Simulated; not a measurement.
**TaN (P-62m, No. 189)**

Method: PBE (plane waves, PAW).

Run with plane-wave cutoff 500 eV, scalar-relativistic PAW data made under PBE.

Cell: relaxed at this level.

| Item | Value |
|---|---|
| equilibrium volume per atom | 11.52 Å³/atom |
| equilibrium lattice constant a | 5.228 Å |
| c axis length | 2.921 Å |

Spin–orbit coupling is not included.

Static lattice: no zero-point or thermal effects.
